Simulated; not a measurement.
# Carrier properties of BaTiO₃ under load (space group P4/mmm)

Input:

```
BaTiO3
1.0
    3.98124     0.00000     0.00000
    0.00000     3.98124     0.00000
    0.00000     0.00000     3.96198
Ba Ti O
1 1 3
Direct
  0.50000   0.50000   0.50000
  0.00000   0.00000   0.00000
  0.50000   0.00000   0.00000
  0.00000   0.50000   0.00000
  0.00000   0.00000   0.50000
```

Level of theory: PBEsol with spin-orbit coupling, rigid bands (plane waves, PAW). Condition of this run: biaxial stress xx = yy = -1 GPa (compression positive) (the target of the relaxation). How the cell was made: cell and atoms relaxed with PBEsol, then loaded as said.

* **band gap**: 1.79 eV
* **electron conductivity mass (300 K, dilute)**: 0.66 (x), 0.66 (y), 0.77 (z) mₑ
* **hole conductivity mass (300 K, dilute)**: 2.0 (x), 2.0 (y), 1.65 (z) mₑ
* **effective density of states N_c (300 K)**: 5.7e19 cm⁻³
* **effective density of states N_v (300 K)**: 3.1e20 cm⁻³
* **density-of-states mass, electrons**: 1.73 mₑ
* **density-of-states mass, holes**: 5.3 mₑ
* **Seebeck coefficient, n-type 1e19 cm⁻³, 300 K**: -406 μV/K
* **Seebeck coefficient, p-type 1e19 cm⁻³, 300 K**: 547 μV/K

Rigid bands; masses and Seebeck coefficients take one relaxation time τ for all states and one kind of carrier; polarons and phonon drag are left out.

BaTiO3 under load (space group P4/mmm) is not the form stable at room temperature and pressure; it is the cubic, non-polar perovskite stretched in the plane, a hypothetical cell in which symmetry holds Ti at the centre of its octahedron, so that the ferroelectric displacement is missing.
